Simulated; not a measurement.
## A computed series for HfB2: pressure series

The parent structure is HfB2 (space group P6/mmm, No. 191; a = 3.1457 Å, c = 3.4859 Å).

Cell and atoms are relaxed at each pressure.

Levels (PAW): PBE (420 eV, no spin-orbit coupling); PBEsol (420 eV, no spin-orbit coupling).

The base cell above is that of PBE; each level relaxes its own structures.

| case | lattice parameter a, PBE | lattice parameter a, PBEsol |
|---|---|---|
| pressure −2 GPa | 3.153 Å | 3.135 Å |
| pressure −1 GPa | 3.149 Å | 3.132 Å |
| pressure 0.3 GPa | 3.145 Å | … |
| pressure 0.7 GPa | 3.143 Å | … |
| pressure 1.5 GPa | 3.140 Å | … |
| pressure 3 GPa | 3.134 Å | 3.117 Å |
| pressure 5 GPa | 3.127 Å | … |
| pressure 7.5 GPa | 3.118 Å | 3.102 Å |
| pressure 10 GPa | 3.110 Å | 3.094 Å |

**Question.** Complete the table.

**Answer.** 
- pressure 0.3 GPa, lattice parameter a, PBEsol: 3.127 Å
- pressure 0.7 GPa, lattice parameter a, PBEsol: 3.125 Å
- pressure 1.5 GPa, lattice parameter a, PBEsol: 3.123 Å
- pressure 5 GPa, lattice parameter a, PBEsol: 3.110 Å

PBE lies above PBEsol in every row, by 0.016 Å to 0.018 Å. They put the cases in the same order.

Load acts through the strain it causes; cell and atoms are relaxed under it. Stability against distortions was not tested. No other phases were tried under pressure. The final runs are not spin-polarised.
